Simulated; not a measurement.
```
CELL_PARAMETERS angstrom
     -1.99229     1.88485     4.77607
      1.99229    -1.88485     4.77607
      1.99229     1.88485    -4.77607
ATOMIC_POSITIONS crystal
  Ti 0.75551 0.25551 0.50000
  Ti 0.99449 0.99449 0.00000
  O  0.95637 0.45637 0.50000
  O  0.79363 0.79363 0.00000
  O  0.54133 0.04133 0.50000
  O  0.20867 0.20867 0.00000
```

No spin polarisation.

The values are results of an electronic-structure code, PBEsol, PAW, cutoff 420 eV, without spin-orbit coupling, not measurements. Γ-centred 12×12×12 mesh, Fermi–Dirac width 0.05 eV.

Predict the smallest direct gap, space group and gap character.


```json
{
 "smallest_direct_gap": "2.29 eV",
 "space_group": "Imma (No. 74)",
 "gap_character": "indirect, k = (0, 0, 0.417) in the run's primitive reciprocal basis → Γ"
}
```

The cells carry an imposed strain or load. Whether these cells are dynamically stable was not tested. All final runs are without spin polarisation. The cell was made from TiO₂ in the anatase structure (space group I4_1/amd, No. 141) by this change: uniaxial strain ε_xx = +5.70 %.
